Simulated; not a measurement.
The reference is PbTe in the rock salt structure (space group Fm-3m, No. 225; a = 6.4421 Å).

Calculations: PBEsol/PAW, without spin-orbit coupling.

Base values:

| Item | Value |
|---|---|
| Hole mass | 0.38 mₑ along k, 0.073 mₑ across (at L) |
| Valley order | L along ⟨111⟩ 0.65 eV; a point along ⟨110⟩, about 0.6 Å⁻¹ from Γ 1.25 eV; a point along ⟨100⟩, about 0.3 Å⁻¹ from Γ 1.70 eV |

Modification: an isotropic linear strain of −0.50 %, atoms relaxed at fixed cell.

### Question
What does the calculation give for the mean gap deformation potential ΔEg/Δln V after the change?

### Answer
The mean gap deformation potential ΔEg/Δln V amounts to +2.2 eV.

### Question
What happens to the hole mass?

### Answer
The hole mass changes from 0.38 mₑ along k, 0.073 mₑ across (at L) to 0.36 mₑ along k, 0.069 mₑ across (at L).

### Question
Estimate the effect on the valley order.

### Answer
The valley order (the lowest conduction-band minima on the path, energy above the VBM, named in the base's zone) becomes L along ⟨111⟩ 0.61 eV; a point along ⟨110⟩, about 0.6 Å⁻¹ from Γ 1.23 eV; a point along ⟨100⟩, about 0.4 Å⁻¹ from Γ 1.74 eV (base: L along ⟨111⟩ 0.65 eV; a point along ⟨110⟩, about 0.6 Å⁻¹ from Γ 1.25 eV; a point along ⟨100⟩, about 0.3 Å⁻¹ from Γ 1.70 eV). Only the shift at L is resolved: the other two minima are read at the nearest sampled points of the path, which differ between the two cells, so their small changes in position and energy may come from the sampling.

With Pb and Te present, leaving out spin-orbit coupling can change the band edges. Effective masses come from finite differences of ±0.01 Å⁻¹. Along k means along the line from Γ to the band edge. Whether these cells are dynamically stable was not tested.
